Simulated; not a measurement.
Single solute atoms on W sites of bcc W, each beside a vacancy: the barrier for the solute to jump into the vacancy, counted from the relaxed pair on adjacent sites of that sublattice. PBE (plane waves to 420 eV, PAW), climbing-image NEB, 36 sites, 3×3×5 shifted, energies as single points at geometries from a coarser mesh; static nuclei, fixed cell, no finite-size correction. This jump alone does not carry the solute far: the vacancy must also move round it. All rows are spin-restricted. Spin-orbit coupling is left out.

The jump length is the distance between the solute's relaxed places before and after the jump, so it follows from relaxing the pair, without the band.

| Row | Solute | Jump length x (Å) | Barrier y (eV) |
|---|---|---|---|
| 1 | Au | 1.99 | 0.57 |
| 2 | V | 2.73 | 1.27 |
| 3 | Nb | 2.56 | 1.15 |
| 4 | Pt | 2.36 | 0.86 |
| 5 | Zn | 2.28 | 0.32 |
| 6 | Mg | 2.31 | 0.55 |
| 7 | Ti | 2.56 | ? |

Fit a straight line of barrier against jump length to rows 1 to 6, predict row 7, and compare with the computed barrier.

Means: x̄ = 2.372 Å, ȳ = 0.787 eV. Sums of products of deviations: Sxx = 0.3219 Å², Sxy = 0.3808 eV Å, Syy = 0.6917 eV². Slope: Sxy/Sxx = 1.18 eV/Å; r² = Sxy²/(Sxx Syy) = 0.65; scatter about the line: √[(Syy − Sxy²/Sxx)/(6 − 2)] = 0.25 eV. Row 7: 0.787 + 1.18 × (2.56 − 2.372) ≈ 1.01 eV. The computed barrier is 1.01 eV, 0.00 eV from the line, within the scatter; the mean ȳ alone misses it by 0.22 eV.
